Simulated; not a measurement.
The reference is Al₂CdS₄ (space group I-4, No. 82; a = 5.5213 Å, c = 10.1538 Å). Axes: x, y, z lie along a, b, c of the conventional cell.

Computed with DFT with PBEsol, PAW potentials and a 420 eV plane-wave cutoff, spin-orbit coupling left out.

Strains are applied to the cell and any free atomic positions relax.

One change was made to it. Results:

The pressure (mean of the normal stresses, compression positive) goes from zero to 1.32 GPa; the electron mass becomes 0.52 mₑ along z, 0.23 mₑ across (at Γ) (base: 0.36 mₑ along c, 0.23 mₑ across (at Γ)).

Question: Which of these changes matches the shifts?
(A) uniaxial strain ε_zz = −1.50 %
(B) uniaxial strain ε_zz = −3.00 %
(C) uniaxial strain ε_zz = −2.25 %

Answer: B, uniaxial strain ε_zz = −3.00 %. For comparison, the electron mass in the other runs: uniaxial strain ε_zz = −1.50 % gives 0.42 mₑ along z, 0.23 mₑ across (at Γ); uniaxial strain ε_zz = −2.25 % gives 0.46 mₑ along z, 0.23 mₑ across (at Γ).

The levels and masses belong to the bands next to the band gap. Effective masses come from finite differences of ±0.01 Å⁻¹. Stability against distortions was not tested.
